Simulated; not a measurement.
**Several settings converged on Cu (I4/mmm, 1 atom in the cell)**

```
Cu
1.0
   -1.45508     1.45508     1.36632
    1.45508    -1.45508     1.36632
    1.45508     1.45508    -1.36632
Cu
1
Direct
  0.00000   0.00000   0.00000
```

Base method: LDA (PW92), default PAW files made with PBE (plane waves).

Base settings: basis.ecutwfc = 420 eV; kpoints.mp_grid.grid = 16 16 16; hamiltonian.xc = lda; hamiltonian.pseudopotentials = {kind: paw} (the program's default PAW files); scf.occupations.method = gaussian; scf.occupations.width = 0.1 eV.

The count of work is k-points × plane waves × bands × iterations; it is no time. 

**The width of Fermi-Dirac smearing**

In this ladder: kpoints.mp_grid.grid = 26 26 26; scf.occupations.method = fermi_dirac.

Narrow widths need finer meshes than wide ones, so the last steps can hold mesh noise.

Only quantities that move along the ladder and can be compared are tabulated; pressure and forces are left out, as mesh noise rules them at narrow widths.

```csv
scf.occupations.width,free energy less the last step's (meV/atom),energy extrapolated to zero width less the last step's (meV/atom)
1 eV,-799.35,97.94
0.5 eV,-155.07,31.36
0.3 eV,-47.23,2.92
0.2 eV,-20.05,-0.82
0.1 eV,-4.33,-0.43
0.05 eV,0.00,0.00
```

Widest scf.occupations.width that holds the free energy within 5 meV/atom: not settled: the last two steps still differ by 4.3 meV/atom, over half the tolerance, so the ladder does not show it.

Widest scf.occupations.width that holds the energy extrapolated to zero width within 2 meV/atom of the last step, with all finer ones: 0.2 eV; the step before is off by 2.9 meV/atom.

The extrapolation to zero width removes most of the smearing's effect on the energy.

**The width of Methfessel-Paxton smearing**

In this ladder: kpoints.mp_grid.grid = 26 26 26; scf.occupations.method = methfessel_paxton.

Narrow widths need finer meshes than wide ones, so the last steps can hold mesh noise.

Only quantities that move along the ladder and can be compared are tabulated; pressure and forces are left out, as mesh noise rules them at narrow widths.

| scf.occupations.width | free energy less the last step's (meV/atom) |
|---|---|
| 0.5 eV | -1.27 |
| 0.3 eV | -0.77 |
| 0.2 eV | -0.34 |
| 0.1 eV | -0.05 |
| 0.05 eV | 0.00 |

Widest scf.occupations.width that holds the free energy within 0.5 meV/atom of the last step, with all finer ones: 0.2 eV; the step before is off by 0.77 meV/atom.

**The mesh under tetrahedron occupations**

In this ladder: scf.occupations.method = tetrahedron; scf.occupations.width = default.

Only quantities that move along the ladder and can be compared are tabulated.

| kpoints.mp_grid.grid | free energy less the last step's (meV/atom) | pressure (GPa) | count of work / last |
|---|---|---|---|
| 7 7 7 | -17.56 | -9.37 | 0.010 |
| 8 8 8 | 3.15 | -9.32 | 0.015 |
| 10 10 10 | 1.23 | -9.26 | 0.026 |
| 13 13 13 | -2.57 | -9.25 | 0.050 |
| 16 16 16 | 0.79 | -9.22 | 0.089 |
| 20 20 20 | 0.39 | -9.21 | 0.16 |
| 25 25 25 | -0.30 | -9.20 | 0.30 |
| 31 31 31 | -0.19 | -9.20 | 0.56 |
| 38 38 38 | 0.00 | -9.19 | 1.0 |

Coarsest kpoints.mp_grid.grid that holds the free energy within 2 meV/atom of the last step, with all finer ones: 16 16 16, at 0.089 of the last step's count of work; the step before is off by 2.6 meV/atom.

Coarsest kpoints.mp_grid.grid that holds the pressure within 0.1 GPa of the last step, with all finer ones: 10 10 10, at 0.026 of the last step's count of work; the step before is off by 0.13 GPa.

On the base run: the cell is a hypothetical body-centred tetragonal form of copper, close to bcc, and not the fcc metal. It comes from a database of computed structures, without a prior relaxation at this level. Its lattice was rescaled by up to half a per cent. Spin polarisation is off. In the base run, with a pressure of about -9 GPa the cell is away from its equilibrium volume at this level. The program's pressure includes its estimate of the finite-basis (Pulay) stress.

Left out of this page: 4 runs of the series outside the window shown, repeating another row's setting, or not comparable; 1 run of the series unsound by tests on forces, stress, charge or solver warnings.

Keys are those of the program.
